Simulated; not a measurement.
**Energy of NbSi2 (space group No. 225) less that of NbSi2 (space group No. 180), by level of theory**

The No. 225 cell is a hypothetical fluorite-type structure; the No. 180 cell is of the CrSi2 type. No measured value is used here.

Task: Put these levels in order of the energy of NbSi2 (space group No. 225) less that of NbSi2 (space group No. 180) that they give for NbSi2, smallest first: PBE, PBE-D3(BJ), PBEsol.

Result: PBE (908 meV/atom), PBEsol (973 meV/atom), PBE-D3(BJ) (1023 meV/atom)

Each level is taken at its own relaxed cell. The program's density-functional and Hartree–Fock values are scalar-relativistic unless marked +SOC, with PAW data made under PBE.
